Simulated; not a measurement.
Start of a relaxation of (MgS)8/(ZnSe)8 zinc blende (001) superlattice on Ge (MgS held in this type, which need not be the stable form):

```xyz
32
Lattice="4.0777 0.0000 0.0000 0.0000 4.0777 0.0000 0.0000 0.0000 45.4621" Properties=species:S:1:pos:R:3 pbc="T T T"
Mg     0.0000     0.0000     0.0000
S      2.0388     0.0000     1.4122
Mg     2.0388     2.0388     2.8244
S      0.0000     2.0388     4.2366
Mg     0.0000     0.0000     5.6488
S      2.0388     0.0000     7.0610
Mg     2.0388     2.0388     8.4732
S      0.0000     2.0388     9.8854
Mg     0.0000     0.0000    11.2976
S      2.0388     0.0000    12.7098
Mg     2.0388     2.0388    14.1220
S      0.0000     2.0388    15.5342
Mg     0.0000     0.0000    16.9464
S      2.0388     0.0000    18.3587
Mg     2.0388     2.0388    19.7709
S      0.0000     2.0388    21.1831
Zn     0.0000     0.0000    22.6038
Se     2.0388     0.0000    24.0329
Zn     2.0388     2.0388    25.4621
Se     0.0000     2.0388    26.8913
Zn     0.0000     0.0000    28.3205
Se     2.0388     0.0000    29.7496
Zn     2.0388     2.0388    31.1788
Se     0.0000     2.0388    32.6080
Zn     0.0000     0.0000    34.0372
Se     2.0388     0.0000    35.4663
Zn     2.0388     2.0388    36.8955
Se     0.0000     2.0388    38.3247
Zn     0.0000     0.0000    39.7539
Se     2.0388     0.0000    41.1830
Zn     2.0388     2.0388    42.6122
Se     0.0000     2.0388    44.0414
```

Computed with PBE (plane waves to 420 eV, PAW). Spin–orbit coupling is left out. Its k-point mesh 6×6×1, Fermi–Dirac width 0.01 eV.

Held fixed: cell quantities a, b, angles; free forces relaxed under 0.02 eV/Å.

**Question.** What does it relax into, and how much energy is released?

**Answer.** The energy falls by 0.104 eV, and the end has space group Pmm2, which the start had and the run cannot lower.

```xyz
32
Lattice="4.0777 0.0000 0.0000 0.0000 4.0777 0.0000 0.0000 0.0000 45.1790" Properties=species:S:1:pos:R:3 pbc="T T T"
Mg     0.0000     0.0000     0.0969
S      2.0388     0.0000     1.5025
Mg     2.0388     2.0388     2.9057
S      0.0000     2.0388     4.3039
Mg     0.0000     0.0000     5.7048
S      2.0388     0.0000     7.1033
Mg     2.0388     2.0388     8.5044
S      0.0000     2.0388     9.9030
Mg     0.0000     0.0000    11.3041
S      2.0388     0.0000    12.7027
Mg     2.0388     2.0388    14.1039
S      0.0000     2.0388    15.5025
Mg     0.0000     0.0000    16.9036
S      2.0388     0.0000    18.3023
Mg     2.0388     2.0388    19.7018
S      0.0000     2.0388    21.0964
Zn     0.0000     0.0000    22.3695
Se     2.0388     0.0000    23.7909
Zn     2.0388     2.0388    25.2110
Se     0.0000     2.0388    26.6335
Zn     0.0000     0.0000    28.0574
Se     2.0388     0.0000    29.4796
Zn     2.0388     2.0388    30.9036
Se     0.0000     2.0388    32.3257
Zn     0.0000     0.0000    33.7497
Se     2.0388     0.0000    35.1719
Zn     2.0388     2.0388    36.5958
Se     0.0000     2.0388    38.0179
Zn     0.0000     0.0000    39.4419
Se     2.0388     0.0000    40.8632
Zn     2.0388     2.0388    42.2881
Se     0.0000     2.0388    43.7091
```
